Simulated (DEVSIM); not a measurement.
Device: Co/ZrO2/p-Si capacitor, at 500 K.

```csv
layer (left to right),material,thickness (nm),Na (cm⁻³)
1,ZrO2,4.50,-
2,Si,550,1.1e18
```

Metal gate on the left, work function 5 eV. Fixed charge at the semiconductor interface 0 cm⁻² (in units of +e); no interface traps.

The device is made up for the run: typed textbook-type constants, with dimensions and the other settings drawn at random. Values at 300 K; Nc and Nv go as T^1.5, mobilities as T to minus their exponent, the gap by Varshni's rule with the affinity fixed.

```csv
parameter,ZrO2,Si
gap (eV),5.7,1.124
affinity (eV),2.6,4.05
permittivity,25,11.7
Nc (cm⁻³),-,2.86e19
Nv (cm⁻³),-,3.1e19
Varshni α (eV/K),-,0.000473
Varshni β (K),-,636
```

Simulated with DEVSIM: 1D Poisson equation in equilibrium, Boltzmann statistics, complete ionisation; no quantum confinement or tunnelling. Metal contacts follow the ideal Schottky-Mott rule: no Fermi-level pinning, no interface dipoles.

Task: Tabulate band edges, carrier densities and field at 0.6 V on the gate.

Result: Energies count from the Fermi level of the right contact; mesh points crowd at the junctions.

```csv
x (μm),Ec (eV),Ev (eV),n (cm⁻³),p (cm⁻³),field (V/cm)
0.000,1.800,-3.900,< 1e2,< 1e2,180000
0.0008275,1.815,-3.885,< 1e2,< 1e2,180000
0.001860,1.833,-3.867,< 1e2,< 1e2,180000
0.003076,1.854,-3.846,< 1e2,< 1e2,180000
0.004277,1.875,-3.825,< 1e2,< 1e2,180000
0.005082,0.451,-0.614,1.7e15,4.3e13,370000
0.006542,0.503,-0.563,5.3e14,1.4e14,340000
0.01031,0.619,-0.446,3.5e13,2.1e15,280000
0.01614,0.752,-0.313,1.6e12,4.7e16,180000
0.02684,0.864,-0.202,1.2e11,6.2e17,45000
0.04505,0.888,-0.178,6.9e10,1.1e18,1500
0.09713,0.889,-0.177,6.8e10,1.1e18,≈ 0
0.1698,0.889,-0.177,6.8e10,1.1e18,≈ 0
0.3061,0.889,-0.177,6.8e10,1.1e18,≈ 0
0.4447,0.889,-0.177,6.8e10,1.1e18,≈ 0
0.4931,0.889,-0.177,6.8e10,1.1e18,≈ 0
0.5216,0.889,-0.177,6.8e10,1.1e18,≈ 0
0.5371,0.889,-0.177,6.8e10,1.1e18,≈ 0
0.5471,0.889,-0.177,6.8e10,1.1e18,≈ 0
0.5510,0.889,-0.177,6.8e10,1.1e18,≈ 0
0.5531,0.889,-0.177,6.8e10,1.1e18,≈ 0
0.5545,0.889,-0.177,6.8e10,1.1e18,≈ 0
```
